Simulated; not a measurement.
# HfS2: response to strain

Start from HfS$_{2}$ in the CdI2 type structure (space group P-3m1, No. 164; a = 3.6057 Å, c = 5.7676 Å; layered, stacked along the Cartesian z axis). Axes: x lies along a and z along c of the hexagonal cell.

Strains are applied to the cell and any free atomic positions relax.

All numbers come from PBE-D3(BJ) (PAW, without spin-orbit coupling).

Notes on the quantities. energy relative to the base: free energy F.

| uniaxial strain ε_xx (%) | energy relative to the base (meV/atom) |
|---|---|
| 0 | 0.0 |
| 0.5 | 0.2 |
| 1 | 1.0 |
| 1.5 | ? |
| 2 | 3.7 |
| 2.5 | 5.8 |
| 3 | 8.3 |

**Question.** Fit ΔE = Aε² + Bε³ (ε in %) to the rows shown and predict the withheld row.

**Answer.** Least squares on the printed values gives A = 0.952 and B = -0.010 meV/atom (largest residual 0.1 meV/atom); this predicts 2.1 meV/atom, and the run gives 2.1 meV/atom, in agreement.

No phonon test of stability was made.
